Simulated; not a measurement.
## CaSe, response to strain

Base system: CaSe in the rock salt structure (space group Fm-3m, No. 225).

```cif
data_Ca4Se4
_chemical_formula_sum 'Ca4 Se4'
_space_group_name_H-M_alt 'Fm-3m'
_space_group_IT_number 225
_space_group_name_Hall '-F 4 2 3'
_cell_length_a 5.86850
_cell_length_b 5.86850
_cell_length_c 5.86850
_cell_angle_alpha 90.000
_cell_angle_beta 90.000
_cell_angle_gamma 90.000
loop_
_atom_site_label
_atom_site_type_symbol
_atom_site_symmetry_multiplicity
_atom_site_Wyckoff_symbol
_atom_site_fract_x
_atom_site_fract_y
_atom_site_fract_z
_atom_site_occupancy
Ca1 Ca 4 a 0.00000 0.00000 0.00000 1
Se1 Se 4 b 0.50000 0.50000 0.50000 1
```
(The calculation used a cell of 2 atoms; values per cell refer to that cell.)

Strains are applied to the cell and any free atomic positions relax.

Level of theory: Kohn–Sham DFT with the PBEsol functional, run with PAW and 420 eV plane waves, no spin-orbit coupling.

Notes on the quantities. energy relative to the base: free energy F.

```tsv
isotropic strain (%)	energy relative to the base (meV/atom)
-2	15.7
-1.5	8.7
-1	3.8
0	0.0
0.5	0.9
1	3.6
1.5	8.0
2	?
3	30.4
```

Question: Fit ΔE = Aε² + Bε³ (ε in %) to the rows shown and predict the withheld row.

Answer: Least squares on the printed values gives A = 3.71 and B = -0.11 meV/atom (largest residual 0.0 meV/atom); this predicts 14.0 meV/atom, and the run gives 13.9 meV/atom, in agreement.

Stability against distortions was not tested.
